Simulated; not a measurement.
A 65-atom cell of S interstitial in zinc-blende BN, charge +1, off equilibrium (a step of a relaxation). These are PBE, PAW (plane waves to 420 eV) values and carry that method's errors. 2×2×2 shifted k-points, spin-polarised from a moment of 1 μB. The relaxation began from the geometry relaxed at the charge before, with small random moves. Other starts of this defect can end lower.

```
65
Lattice="7.250 0.000 0.000 0.000 0.000 -7.250 0.000 7.250 0.000" Properties=species:S:1:pos:R:3 pbc="T T T"
B     -0.035    -0.027     0.022
B     -0.054     1.793    -1.828
B      1.740     1.767     0.109
B      1.691    -0.100    -1.803
N      0.882     2.694    -0.924
N      0.752     0.861    -2.755
N      2.508     0.713    -0.630
N      2.508     3.005    -2.923
B     -0.021     3.627     0.010
B     -0.047     5.435    -1.816
B      1.786     5.417     0.009
B      1.734     3.744    -1.859
N      0.838     6.287    -0.899
N      0.840     4.593    -2.737
N      2.700     4.528    -0.919
N      2.685     6.344    -2.711
B     -0.075    -0.026    -3.654
B     -0.046     1.810    -5.441
B      1.687     1.817    -3.727
B      1.776    -0.017    -5.417
N      0.841     2.728    -4.585
N      0.840     0.897    -6.289
N      2.688     0.913    -4.536
N      2.700     2.708    -6.349
B     -0.034     3.656    -3.649
B     -0.032     5.431    -5.445
B      1.776     5.461    -3.641
B      1.786     3.635    -5.459
N      0.873     6.339    -4.541
N      0.883     4.518    -6.354
N      2.695     4.563    -4.564
N      2.693     6.308    -6.311
B      3.620    -0.039     0.076
B      4.348     1.799    -1.818
B      5.494     1.800     0.063
B      5.504    -0.070    -1.798
N      4.698     2.777    -0.845
N      4.761     0.837    -2.782
N      6.350     0.884    -0.881
N      6.350     2.743    -2.735
B      3.627     3.624    -0.005
B      3.612     5.443    -1.812
B      5.417     5.433     0.006
B      5.499     3.687    -1.822
N      4.507     6.346    -0.904
N      4.518     4.539    -2.719
N      6.340     4.545    -0.902
N      6.323     6.304    -2.728
B      3.613     0.007    -3.611
B      3.612     1.814    -5.436
B      5.508     1.823    -3.691
B      5.412    -0.007    -5.439
N      4.511     2.725    -4.526
N      4.518     0.913    -6.336
N      6.329     0.902    -4.566
N      6.337     2.717    -6.325
B      3.616     3.701    -3.674
B      3.603     5.437    -5.436
B      5.410     5.437    -3.632
B      5.414     3.632    -5.440
N      4.501     6.347    -4.529
N      4.510     4.527    -6.346
N      6.311     4.536    -4.543
N      6.312     6.332    -6.340
S      2.748     1.648    -1.991
```

Which atoms (counted from 1) feel the largest forces, and how much energy is released by the end of this relaxation?


| atom | Fx | Fy | Fz | size (eV/Å) |
|---|---|---|---|---|
| N7 | 0.62 | -1.09 | -0.26 | 1.28 |
| N8 | 0.42 | -0.33 | -0.74 | 0.91 |
| B34 | -0.13 | 0.66 | 0.57 | 0.88 |
| S65 | -0.43 | 0.57 | 0.49 | 0.87 |
| N5 | -0.55 | 0.58 | 0.32 | 0.86 |
| B3 | -0.50 | 0.69 | -0.09 | 0.85 |
Relaxation lowers the energy by 0.15 eV.
